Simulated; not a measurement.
The parent structure is CdTe in the zinc blende structure (space group F-43m, No. 216; a = 6.409 Å). Axes: x, y, z lie along the cube axes.

Level of theory: LDA/PAW, no spin-orbit coupling.

Strains are applied to the cell and any free atomic positions relax.

One change was made to it. Results:

| quantity | base | after |
|---|---|---|
| energy relative to the base (free energy F) | 0 meV/atom | +0.2 meV/atom |
| valley order (the lowest conduction-band minima on the path, energy above the VBM, named in the base's zone) | Γ 0.61 eV; L along ⟨111⟩ 1.68 eV | Γ 0.62 eV; L along ⟨111⟩ 1.67 eV (all four L valleys stay equivalent) |

**Question.** Name the change that was made.
A. uniaxial strain ε_zz = −2.50 %
B. uniaxial strain ε_zz = −1.50 %
C. uniaxial strain ε_zz = +2.00 %
D. uniaxial strain ε_zz = −0.50 %

**Answer.** D, uniaxial strain ε_zz = −0.50 %. For comparison, the valley order in the other runs: uniaxial strain ε_zz = +2.00 % gives Γ 0.53 eV; L along ⟨111⟩ 1.63 eV; uniaxial strain ε_zz = −1.50 % gives Γ 0.62 eV; L along ⟨111⟩ 1.66 eV; uniaxial strain ε_zz = −2.50 % gives Γ 0.63 eV; L along ⟨111⟩ 1.64 eV.

With Te present, leaving out spin-orbit coupling can change the band edges. The levels and masses belong to the bands next to the band gap. Stability against distortions was not tested.
